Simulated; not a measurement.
Starting geometry of a relaxation of a model of amorphous Ga₂₄O₃₇Mg, as a machine-learned potential (CHGNet) left it. It is a model cell: composition and starting density were chosen by hand, and all elements were melted together.

```xyz
62
Lattice="9.1624 0.0000 0.0000 0.0000 9.1624 0.0000 0.0000 0.0000 9.1624" Properties=species:S:1:pos:R:3 pbc="T T T"
Ga     1.6548     8.5401     3.7568
Ga     5.5790     7.7633     6.5624
Ga     2.4206     2.8900     5.2146
Ga     9.0633     4.8265     0.4430
Ga     5.9603     1.5026     5.5264
Ga     6.5915     5.6223     2.3029
Ga     2.3417     5.8073     2.2482
Ga     7.2754     8.1791     3.8382
Ga     7.1014     2.4424     1.6502
Ga     4.3389     4.6681     0.1871
Ga     2.1207     9.1378     0.5657
Ga     4.8772     1.5879     8.8232
Ga     3.1707     6.2728     5.4429
Ga     6.3259     5.0565     5.3072
Ga     4.4167     0.8909     2.7407
Ga     2.9891     0.2563     6.5729
Ga     8.0607     0.3691     8.1513
Ga     1.8873     6.6298     8.2862
Ga     8.9996     3.9719     3.4989
Ga     5.9711     7.8376     0.6363
Ga     8.6863     6.3030     6.6207
Ga     9.0120     1.3179     4.8500
Ga     4.4647     3.7390     3.5137
Ga     1.9860     2.9932     8.4097
O      2.6559     2.1723     6.8711
O      0.5992     3.0504     4.9456
O      5.4012     6.1045     0.7226
O      2.1873     6.7957     3.8069
O      8.2824     2.2967     3.0449
O      6.7614     8.1130     8.1309
O      0.8039     4.7052     2.0694
O      2.9996     1.7820     0.2571
O      1.5590     0.4092     5.3166
O      7.7687     1.3109     6.3565
O      2.6388     0.1718     2.4075
O      0.1820     3.3608     8.5087
O      8.9428     8.9480     3.7161
O      7.6287     4.8186     6.6372
O      7.3845     4.2998     1.1469
O      7.3126     7.4671     5.6205
O      4.9877     5.9595     6.4268
O      5.8015     3.2430     5.0538
O      2.6846     4.8151     8.4298
O      7.8343     5.3120     3.8849
O      0.3995     0.3280     9.1017
O      7.0248     1.6532     9.0950
O      5.3489     2.5055     2.2033
O      5.0208     0.7304     6.9951
O      3.5472     4.4559     1.9096
O      5.3353     5.4580     3.6576
O      7.0831     7.4564     2.1409
O      3.5767     2.0683     4.0160
O      3.1085     4.5235     4.7844
O      5.2704     3.3869     8.4107
O      2.0906     7.0947     0.9569
O      9.1061     6.3327     8.5278
O      4.9515     0.1390     0.9881
O      5.8880     0.3127     4.0368
O      1.4145     6.4834     6.4153
O      2.8022     8.3630     8.0927
O      3.9164     8.0749     5.5644
Mg     7.3206     3.2951     7.8570
```

These are PBE, scalar-relativistic without spin-orbit coupling (plane waves to 420 eV, PAW) values and carry that method's errors. Sampling: the zone centre alone; Fermi-Dirac width 0.02 eV; no spin polarisation. The cell may change its shape at fixed volume.

Neighbours within Ga-Ga 2.68 Å, Ga-O 2.28 Å, Ga-Mg 2.94 Å, O-O 1.58 Å, O-Mg 2.48 Å, Mg-Mg 3.19 Å count as bonded. Two cations that share two anions don't count as bonded, nor two that share one unless they lie closer than Ga-Ga 2.61 Å, Ga-Mg 2.86 Å, Mg-Mg 3.10 Å.

**Question.** What does the relaxation do?

**Answer.** The energy falls by 8 meV/atom in 15 steps, and the largest force component goes from 0.32 to 0.016 eV/Å. The run converged. Stress components of up to 0.9 GPa stay. Mean coordination at one set of cut-offs (metal atoms count anions alone where O, N, F or Cl are present): Ga 4.50 to 4.46, O 3.03 to 3.03, Mg 4.00 to 5.00.

**Question.** Which 6 atoms move most, and how (Å, apart from the cell's own change and a common shift)?

**Answer.** 
```
atom     dx     dy     dz
----  -----  -----  -----
Mg62  -0.06   0.16   0.18
O48   -0.11   0.21   0.02
Ga2    0.07  -0.22  -0.02
O52    0.13  -0.02   0.11
O34   -0.01  -0.14  -0.09
O25   -0.17   0.00   0.03
```
